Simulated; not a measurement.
Take Nb in the bcc (W type) structure (space group Im-3m, No. 229; relaxed with 0.1 eV smearing) as the base.

```yaml
crystal:
  lattice:
    - [-1.65223, 1.65223, 1.65223]
    - [1.65223, -1.65223, 1.65223]
    - [1.65223, 1.65223, -1.65223]
  atoms:
    - { symbol: Nb, position: [0.00000, 0.00000, 0.00000] }
```

Cartesian axes are those of the cell as printed.

Method: r2SCAN, spin-orbit coupling left out.

For the base:

| Item | Result |
|---|---|
| Shortest interatomic distance | 2.862 Å |
| Pressure | 0.0 GPa |

One thing is altered: a pure shear with ε_yz = ε_zy = -0.0116; the strained cell is held fixed, and its single atom has no freedom to relax.

Question: What does the calculation give for the energy relative to the base after the change?

Answer: The energy goes up by 0.3 meV/atom.

Question: What does the calculation give for the pressure after the change?

Answer: The pressure (mean of the normal stresses, compression positive) is still 0.0 GPa.

Stability against distortions was not tested. The final runs are not spin-polarised.
